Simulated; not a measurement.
Here is the system:

```yaml
crystal:
  lattice:
    - [2.89399, 0.00000, 0.00000]
    - [-1.44700, 2.50627, 0.00000]
    - [0.00000, 0.00000, 4.05625]
  atoms:
    - { symbol: Al, position: [0.00000, 0.00000, 0.00000] }
    - { symbol: O, position: [0.33333, 0.66667, 0.21891] }
    - { symbol: O, position: [0.66667, 0.33333, 0.78109] }
```

Spin-polarised, with starting moments of sign Al0 O+ O+.

Calculations: r2SCAN+rVV10, no SOC. Settings: 18×18×12 k-points, 0.05 eV Fermi–Dirac smearing.

Task: Predict the band gap.

Result: Zero.

Task: Estimate the largest site moment.

Result: 0.5 μB.

Task: What is the computed space group?

Result: P-3m1 (No. 164).

The magnetic state is the one reached from the starting moments; lower states were not searched for. A substituted structure can be a hypothetical phase: it was relaxed in the symmetry of its start and not tested for stability.
